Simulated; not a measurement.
## Step by step: formation energy of B2O3 (P-62c) from the elements

Subject: the formation energy of B2O3 (P-62c) from the elements. Reaction: 2 B (R-3m) + 3/2 O2 (gas) → B2O3 (P-62c). A negative value means that the right-hand side lies lower. The value is per atom of the solid.

B2O3 (P-62c), 30 atoms in the cell; this is a structure built by hand that this text hasn't matched to a measured one. Conventional cell: a = b = 8.815 Å, c = 6.605 Å, α = β = 90.00°, γ = 120.00°.

Setting: static, neutral cells (PAW) whose structures rest at the PBE+D3(BJ) level. The program runs with its PAW set soft_1. Other levels take these structures. The lattices are those relaxed with PBE+D3(BJ), so at other levels the solids can be strained. Larger cells are relaxed from a start prepared with the learned potential CHGNet, on a coarser mesh till forces fall under 0.03 eV/Å, which some starts already meet. A dispersion term (D3(BJ), or D4 for r2SCAN) was computed beside these levels and is taken off wherever the name lacks it. Space groups of crystals are read within 0.01 Å.

Total energies of the cells in eV, at zero smearing width. They compare only within one column; the weights balance every element.

```tsv
cell	atoms	weight	r2SCAN
B2O3 (P-62c)	30	+1	-12141.70825
B (R-3m)	12	−1	-1878.62352
O2 (gas)	2	−9	-1131.97288
```

r2SCAN: (-12141.70825) − (-1878.62352) − 9 × (-1131.97288) = -75.329 eV; dividing by 30 atoms gives -2.51 eV/atom.

What follows from the r2SCAN value: A formula unit of B2O3 has 5 atoms, so it forms with -2.5110 × 5 = -12.555 eV, or -1211.4 kJ/mol at 96.485 kJ/mol per eV.
